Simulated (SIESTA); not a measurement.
Band structure of CdSiP₂ (I-42d, 8 atoms in the cell).

```
CELL_PARAMETERS angstrom
     -2.72093     2.72093     5.36212
      2.72093    -2.72093     5.36212
      2.72093     2.72093    -5.36212
ATOMIC_POSITIONS crystal
  Cd 0.75000 0.25000 0.50000
  Cd 0.00000 0.00000 0.00000
  Si 0.25000 0.75000 0.50000
  Si 0.50000 0.50000 0.00000
  P  0.13240 0.12500 0.50740
  P  0.61760 0.62500 0.49260
  P  0.37500 0.86760 0.99260
  P  0.87500 0.38240 0.00740
```

Level of theory: GGA PBE, numerical atomic orbitals TZP, PseudoDojo PBE standard norm-conserving potentials (rewritten from UPF to PSML) run with SIESTA 5.4.2.

Settings: XC.functional = GGA; XC.authors = PBE; potentials = PseudoDojo PBE standard; PAO.BasisSize = TZP; PAO.EnergyShift = 0.005 Ry; MeshCutoff = 300 Ry; kgrid.MonkhorstPack = 6 6 6; OccupationFunction = MP; OccupationMPOrder = 0; ElectronicTemperature = 0.272 eV; MaxSCFIterations = 150; SCF.Mixer.Method = Pulay; SCF.Mixer.Weight = 0.2; SCF.Mixer.History = 6.

The starting cell was generated: these elements placed on a structure prototype, without a prior relaxation; it need not be a known phase or ordering of this composition. Values carry the incompleteness of an atom-centred basis.

Predict the gap along the standard path and the places of the band edges.

The gap along the path is 1.17 eV, from Γ to a point between Z and S1; the smallest direct gap on it is 1.19 eV.

Levels in eV from the top of the valence band on the path, bands 31 to 35:
```
point     31     32     33     34    35
-----  -----  -----  -----  -----  ----
Γ      -2.65  -0.11  -0.11   0.00  1.19
X      -1.18  -1.18  -0.64  -0.64  1.61
Y      -1.28  -1.28  -1.02  -1.02  1.92
S      -2.45  -2.17  -1.15  -0.75  1.42
Z      -1.97  -1.97  -1.28  -1.28  1.30
S1     -2.45  -2.17  -1.15  -0.75  1.42
N      -2.47  -1.90  -1.75  -0.90  2.41
P      -1.17  -1.17  -1.01  -1.01  2.22
Y1     -1.28  -1.28  -1.02  -1.02  1.92
```

Higher empty bands are left out: an atom-centred basis made for the valence describes them poorly.
